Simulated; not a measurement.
Take ZnS in the wurtzite structure (space group P6_3mc, No. 186; a = 3.8061 Å, c = 6.2447 Å) as the base.

The other end (x = 1) is CdS in the wurtzite structure (space group P6_3mc, No. 186): 25.40 Å³/atom, gap 1.63 eV.

The values are results of r2SCAN (PAW; 500 eV plane waves; no spin-orbit coupling), not measurements.

Before the change:

Volume per atom: 19.59 Å³
Band gap: 2.78 eV

Perturbation: Cd replaces 50.0 % of the Zn, ordered in a cell of 12 atoms (starting symmetry Cm) and fully relaxed.

Starting cell:

```yaml
crystal:
  lattice:
    - [0.00000, 0.00000, -6.53949]
    - [-5.97862, -3.45176, 0.00000]
    - [0.00000, 6.90351, 0.00000]
  atoms:
    - { symbol: Zn, position: [0.00025, 0.66667, 0.00000] }
    - { symbol: Cd, position: [0.00025, 0.00000, 0.66667] }
    - { symbol: Cd, position: [0.00025, 0.33333, 0.33333] }
    - { symbol: Zn, position: [0.50025, 0.00000, 0.33333] }
    - { symbol: Zn, position: [0.50025, 0.33333, 0.00000] }
    - { symbol: Cd, position: [0.50025, 0.66667, 0.66667] }
    - { symbol: S, position: [0.37455, 0.66667, 0.00000] }
    - { symbol: S, position: [0.37455, 0.00000, 0.66667] }
    - { symbol: S, position: [0.37455, 0.33333, 0.33333] }
    - { symbol: S, position: [0.87455, 0.00000, 0.33333] }
    - { symbol: S, position: [0.87455, 0.33333, 0.00000] }
    - { symbol: S, position: [0.87455, 0.66667, 0.66667] }
```

Task: How does this affect the volume per atom and band gap?

Result: The volume per atom increases by 2.70 Å³, from 19.59 Å³ to 22.29 Å³; the band gap shrinks by 0.73 eV, from 2.78 eV to 2.05 eV.

These are small ordered cells, not random alloys; other orderings at the same x differ. No phonon test of stability was made.
